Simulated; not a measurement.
wurtzite AlN, (10-10) cell, strained to SiC -2.0% (held in plane at the lattice of SiC strained by -2 %): strain -3.20 and -0.90 % in plane, +1.32 % along the normal after relaxing.

```
CELL_PARAMETERS angstrom
      3.03010     0.00000     0.00000
      0.00000     4.97274     0.00000
      0.00000     0.00000     5.49307
ATOMIC_POSITIONS crystal
  Al 0.00000 0.99718 0.99865
  N  0.00000 0.37882 0.99577
  Al 0.50000 0.49718 0.16802
  N  0.50000 0.87882 0.17090
  Al 0.50000 0.99718 0.49865
  N  0.50000 0.37882 0.49577
  Al 0.00000 0.49718 0.66802
  N  0.00000 0.87882 0.67090
```

Levels used, each named beside its values: PBE (plane waves to 420 eV, PAW); HSE06 (plane waves to 420 eV, PAW). Geometries and values that name no level are of the first. No spin–orbit coupling; PBE gaps are too small against experiment. Its k-point mesh 10×6×6, Fermi–Dirac width 0.01 eV. HSE06 ran on meshes of its own (7×4×4); its edges and gaps are taken over the mesh and over extra points off it, mostly where PBE has its edges.

All levels ran on one geometry.

```
level    mesh  gap (eV)  valence edge over the mean potential (eV)  conduction edge (eV)
-----  ------  --------  -----------------------------------------  --------------------
PBE    10×6×6      4.26                                       3.85                  8.11
HSE06   7×4×4       [?]                                        [?]                   [?]
```

Question: Fill in the missing entries.

Answer: 
- HSE06, gap (eV): 5.63
- HSE06, valence edge over the mean potential (eV): 2.93
- HSE06, conduction edge (eV): 8.56
